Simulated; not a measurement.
How the formation enthalpy of zinc-blende BaTe (model structure) moves with the method

No measured value is used here.

```json
[
 {"level (code)": "LDA", "value (eV/atom)": "___"},
 {"level (code)": "PBE", "value (eV/atom)": "-1.549"},
 {"level (code)": "r²SCAN", "value (eV/atom)": "-1.792"},
 {"level (code)": "HSE06", "value (eV/atom)": "-1.761"},
 {"level (code)": "PBE0", "value (eV/atom)": "-1.798"}
]
```

Fill in the missing entries.


- LDA, value (eV/atom): -1.440

Density-functional levels without +SOC have no spin–orbit coupling, which shifts binding energies of heavy elements. HSE06, PBE0: exact exchange on metals is sensitive to the k mesh and can open a false gap. Values are at the level's own equilibrium cell; PBE0 at the r²SCAN cell. The program's density-functional and Hartree–Fock values are scalar-relativistic unless marked +SOC, with PAW data made under PBE.

A model structure was made by putting elements into a prototype or built by hand; it is no filed structure, need not be a known phase, and can be a saddle point held by its symmetry.
